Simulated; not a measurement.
The complex Ga vacancy + Si on the Ga site in beta Ga2O3 (the Ga(2) site; Ga(2) 3.16 Å away) and its isolated parts, with the Fermi level 1.00 eV above the valence-band maximum, each in its stable bound charge state.

Calculation: PBE, PAW (plane waves to 420 eV). Cell and caveats: 120-site cell; 2×2×2 shifted k-points; host gap 2.01 eV; charged states image-corrected; corrections reach 1.1 eV, so highly charged states may be off by several tenths; flagged in the runs: for some of the defects a host whose relaxation on this sampling wasn't shown to rest.

```csv
defect,charge,"E_f, elements as references (eV)"
Ga vacancy [the Ga(1) site],−2,8.48
"Si on the Ga site (broken-bond start) [the Ga(1) site; started 0.95 Å off site, one bond broken]",+1,-3.06
```

**Question.** Is the complex bound, by how much, and in which charge state?

**Answer.** The complex has charge −2 and E_f = 4.99 eV: 8.48 + -3.06 − (4.99) = 0.43 eV, bound against the simple vacancy on the Ga(1) site. Split vacancies, in which a neighbouring Ga moves to an interstitial site, are known to lie lower in beta Ga2O3 and could undo so small a binding. The charge changes by −1 on pairing, so the value moves with the Fermi level.
